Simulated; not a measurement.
A (111) superlattice of 4 double layers of AlN and 5 of GaN (both in the zinc blende type), in-plane lattice that of SiC; the cell holds Al4N9Ga5 (AlN and GaN held in this type, which need not be the stable form). The layers are 10.2 Å (AlN) and 13.3 Å (GaN) thick, and the averaged potential energy of an electron has a slope of +1.3 MV/cm × e in AlN.

The numbers are results of PBE (plane waves to 420 eV, PAW), not measurements. Spin–orbit coupling is left out. Its k-point mesh 9×9×1, Fermi–Dirac width 0.01 eV.

Question: What slope does periodicity ask of GaN, and what drop builds up across AlN?

Answer: The potential must return over a period, so the slope in GaN is −(+1.3) × 10.2 / 13.3 = -1.0 MV/cm × e if the steps at the two interfaces cancel; the supercell shows -1.4. The drop across AlN is 0.14 eV.
